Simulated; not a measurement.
Pressure series in Pm-3n SrB3C3

Consider SrB$_{3}$C$_{3}$ (space group Pm-3n, No. 223; a = 4.843 Å; a boron–carbon clathrate with Sr in its cages, known from high-pressure synthesis).

Cell and atoms are relaxed at each pressure.

The values are results of PBEsol, without spin-orbit coupling, not measurements.

| P (GPa) | V (Å³/atom) |
|---|---|
| -1.98 | 8.182 |
| -0.99 | 8.146 |
| 0.30 | 8.102 |
| 0.69 | 8.089 |
| 1.49 | 8.062 |
| 2.98 | 8.013 |
| 5.00 | 7.949 |
| 7.50 | 7.873 |
| 10.00 | 7.800 |

Question: Fit a third-order Birch–Murnaghan equation of state.

Answer: Least squares on P(V) = (3B₀/2)[(V₀/V)^(7/3) − (V₀/V)^(5/3)]·[1 + (3/4)(B₀′ − 4)((V₀/V)^(2/3) − 1)] gives V₀ = 8.11 Å³/atom, B₀ = 236 GPa and B₀′ = 3.8.

Load acts through the strain it causes; cell and atoms are relaxed under it. Whether these cells are dynamically stable was not tested. Competing high-pressure phases were not computed. All final runs are without spin polarisation.
